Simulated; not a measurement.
The starting structures come from a database of crystals and need not be the phases stable at ambient conditions.

 Where the default PAW files enter, the runs use the earlier of the program's two default sets.

By LDA and PBEsol, the system below comes out a metal.

Data:

```xyz
3
Lattice="4.0607 0.0000 0.0000 0.0000 4.0607 0.0000 2.0303 -2.0303 2.8511" Properties=species:S:1:pos:R:3 pbc="T T T"
Al     2.0303     0.0000     1.4255
Al     4.0607     2.0303     1.4255
Cu     2.0303     2.0303     0.0000
```

Space group of this cell: I4/mmm. The cell is taken as given.

The current runs along the normal of the first two printed vectors, the (001) plane. All runs by the program, plane waves and PAW, without spin-orbit coupling; the base is PBEsol. G/A is the ballistic conductance per area, averaged over 0.1 eV about the Fermi level. The mesh across the current has 24 × 24 k-points, but 22 × 22 in the two runs with lengths scaled by 1.02, so the smallest differences between rows may come from the mesh.

```csv
run,mean pressure (GPa),"G/A, both spins (10¹⁵ S/m²)"
base,-0.1,0.82
all lengths scaled by 0.98,7.1,0.83
all lengths scaled by 1.02,-5.5,?
lda in place of pbesol,-3.2,0.82
"lengths across the current scaled by 0.98, ions clamped",4.5,0.83
"lengths across the current scaled by 1.02, ions clamped",-3.9,?
"lengths along the current scaled by 0.97, ions clamped",3.3,0.82
"lengths along the current scaled by 1.03, ions clamped",-3.0,0.80
```

**Question.** Complete the blanks.

**Answer.** 
- all lengths scaled by 1.02, G/A, both spins (10¹⁵ S/m²): 0.78
- lengths across the current scaled by 1.02, ions clamped, G/A, both spins (10¹⁵ S/m²): 0.77
